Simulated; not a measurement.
Functionals compared on a constructed model of the (0001) surface of hcp Zr, a pseudomorphic layer of Au in the host's stacking (bottom of the slab: a bare face, its two planes held), in the program (plane waves, PAW). The structure was relaxed with PBE; the other rows are single points on it. Cutoff 420 eV (500 eV for r2SCAN).

Model: 7-atom slab, 15.6 Å thick at the start, 13x13x1 mesh, Fermi-Dirac 0.1 eV, dipole correction, 2 atoms held, the rest relaxed; held to the start's symmetry, so lower structures may exist; no spin, no spin-orbit, no U. It is one candidate, not shown to be the stable structure of the face. These notes are the PBE run's.

| functional | work function of the top face (eV) | rough cost of the single point |
|---|---|---|
| PBE | 3.94 | – |
| RPBE | [?] | roughly 26 core-seconds |
| r2SCAN | 3.84 | around 40 core-seconds (rough) |

### Question
Fill in the missing entries.

### Answer

- RPBE, work function of the top face (eV): 3.75

The program is a first-principles code.
